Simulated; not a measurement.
Start from ZrSe2 in the CdI2 type structure (space group P-3m1, No. 164; a = 3.789 Å, c = 6.182 Å; layered, stacked along the Cartesian z axis).

Calculations: r2SCAN+rVV10, scalar-relativistic without spin-orbit coupling.

Before the change:

Band gap: 0.59 eV

One thing is altered: a free-standing slab of 3 layers (9 atoms, 3 a layer) is cut normal to the stacking axis, with 15 Å of vacuum and the in-plane cell relaxed.

### Question
What does the calculation give for the valence-band top at Γ, band gap and excess energy per area of both faces after the change?

### Answer
The valence-band top at Γ (three highest levels, from the VBM) is 0.00, 0.00, -0.05 eV; the band gap increases by 0.13 eV (0.59 eV → 0.72 eV); the excess energy per area of both faces (slab less bulk energy over the cell's area: twice a surface energy) is 0.32 J/m².

Slab and bulk use different k-meshes, which limits the precision of the excess energy. No phonon test of stability was made.
